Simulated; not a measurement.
Base system: SnSe2 in the CdI2 type structure (space group P-3m1, No. 164; a = 3.8403 Å, c = 6.0057 Å; layered, stacked along the Cartesian z axis). Axes: x lies along a and z along c of the hexagonal cell.

All numbers come from PBE-D3(BJ) (plane waves to 420 eV, PAW, no SOC).

Now apply this change: the cell is stretched by 3.63 % along y with no lateral relaxation, atoms relaxed at fixed cell.

Task: Predict the stress tensor and what it implies for the stiffness.

Result: Stress of the strained cell less that of the base (GPa, compression positive):
```
  -0.87    0.00    0.00
   0.00   -3.35   -0.02
   0.00   -0.02   -0.60
```

Then −Δσ_ii/ε with ε = 0.0363 gives secant stiffness values (nonlinear terms included at this strain): C22 ≈ 92 GPa, C12 ≈ 24 GPa and C23 ≈ 16 GPa.

As a check, the harmonic strain energy −½ V₀ Δσ:ε is 9.7 meV/atom; the computed energy rise is 10 meV/atom.

No phonon test of stability was made.

The program is a code for electronic structure.
